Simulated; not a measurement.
**By hand: formation energy of SrVHO2 (P4/mmm) from the elements**

Subject: the formation energy of SrVHO2 (P4/mmm) from the elements. Reaction: Sr (fcc) + V (bcc) + 1/2 H2 (gas) + O2 (gas) → SrVHO2 (P4/mmm). Negative: the products are lower in energy. The value is per atom of the solid.

SrVHO2 (P4/mmm), 10 atoms in the cell; this is a structure built by hand that this text hasn't matched to a measured one; metallic (partly filled levels) with PBE; spin state with PBE: moments up on 1 and down on 1 atoms, net moment 0.0 μB a cell. Conventional cell: a = b = 3.930 Å, c = 3.684 Å, α = β = γ = 90.00°.

Setting: static, neutral cells (PAW) whose structures rest at the PBE level. The program runs with its PAW set soft_1. Other levels take these structures, unless marked own geometry. The lattices are those relaxed with PBE, so at other levels the solids can be strained, which adds to the spread. A dispersion term (D3(BJ), or D4 for r2SCAN) was computed beside these levels and is taken off wherever the name lacks it. Space groups of crystals are read within 0.01 Å. No Hubbard U is applied. Spin states are those reached from the starting moments, not proven ground states.

Total energies of the cells in eV, at zero smearing width. They compare only within one column; the weights balance every element.

| cell | atoms | weight | r2SCAN | r2SCAN (own geometry) |
|---|---|---|---|---|
| SrVHO2 (P4/mmm) | 10 | +1 | -15263.02752 | -15263.03048 |
| Sr (fcc) | 1 | −2 | -3555.12974 | -3555.13170 |
| V (bcc) | 1 | −2 | -2917.04848 | -2917.05018 |
| H2 (gas) | 2 | −1 | -31.88931 | -31.89077 |
| O2 (gas) | 2 | −2 | -1131.97288 | -1131.97928 |

r2SCAN: (-15263.02752) − 2 × (-3555.12974) − 2 × (-2917.04848) − (-31.88931) − 2 × (-1131.97288) = -22.836 eV; dividing by 10 atoms gives -2.28 eV/atom.

r2SCAN (own geometry): (-15263.03048) − 2 × (-3555.13170) − 2 × (-2917.05018) − (-31.89077) − 2 × (-1131.97928) = -22.817 eV; dividing by 10 atoms gives -2.28 eV/atom.

What follows from the r2SCAN value: A formula unit of SrVHO2 has 5 atoms, so it forms with -2.2836 × 5 = -11.418 eV, or -1101.7 kJ/mol at 96.485 kJ/mol per eV.
